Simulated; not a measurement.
Take a 12-atom supercell of TaS$_{2}$ in the CdI2 type structure (space group P-3m1, No. 164; a = 3.329 Å, c = 5.786 Å; layered, stacked along the Cartesian z axis) at its relaxed geometry as the base.

Level of theory: PBE-D3(BJ), PAW, 420 eV (no SOC), earlier PAW set.

For the base:

Pressure: 0.0 GPa
Mean distance from the defect site to its nearest host atoms: 2.47 Å

Now apply this change: one S atom is removed, atoms relaxed at fixed cell, starting from a slightly rattled geometry.

### Question
How does this affect the largest displacement of a host atom from its site in the perfect cell?

### Answer
The largest displacement of a host atom from its site in the perfect cell amounts to 0.08 Å.

### Question
What does the calculation give for the pressure after the change?

### Answer
The pressure goes from zero to -3.1 GPa.

### Question
What does the calculation give for the mean distance from the defect site to its nearest host atoms after the change?

### Answer
The mean distance from the defect site to its nearest host atoms decreases by 0.04 Å, from 2.47 Å to 2.43 Å.

In so small a cell the defect repeats every few ångströms: this is an ordered compound, not a dilute defect. The final runs are not spin-polarised. The base is the undistorted structure, without the charge-density wave that this form of TaS2 takes on when cooled. The defect cell is not spin-polarised.
